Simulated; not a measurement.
NiAs-type NiAs, treated with revPBE (PAW).

Run with plane-wave cutoff 520 eV, 18×18×12 k mesh (along the axes of the cell as run), Fermi–Dirac smearing 0.05 eV, no spin polarisation, scalar-relativistic PAW data made under PBE.

Shape and atoms are relaxed at each volume.

Pressure at four volumes; x = ln(V/14.782 Å³). One pressure is withheld.

```json
[
 {"V (Å³/atom)": "14.191", "x": "-0.0408", "P (GPa)": "5.66"},
 {"V (Å³/atom)": "14.782", "x": "0.0000", "P (GPa)": "0.01"},
 {"V (Å³/atom)": "15.078", "x": "0.0198", "P (GPa)": "-2.37"},
 {"V (Å³/atom)": "15.373", "x": "0.0392", "P (GPa)": "?"}
]
```

Task: Pass a parabola P(x) through the three rows shown, estimate the bulk modulus and its pressure derivative near zero pressure, and predict the withheld pressure.

Result: Slopes between the rows: (0.01 − (5.66))/(0.0000 − (-0.0408)) = -138.48 and (-2.37 − (0.01))/(0.0198 − (0.0000)) = -120.20 GPa. Their difference over the span 0.0606 is c = 18.28/0.0606 = 301.7 GPa, so P(x) = 5.66 + (-138.48)(x − (-0.0408)) + 301.7 (x − (-0.0408))(x − (0.0000)). At the middle row B = −dP/dx = −[-138.48 + 301.7 × 0.0408] = 126.2 GPa, and B′ = dB/dP = 2c/B = 4.8. At x = 0.0392 the parabola gives -4.47 GPa; the run gives -4.48 GPa. The Birch–Murnaghan fit to the energies at all volumes has B0 = 126 GPa and B′ = 4.8.

Note: the bulk modulus comes from volumes at which shape and atoms were relaxed.
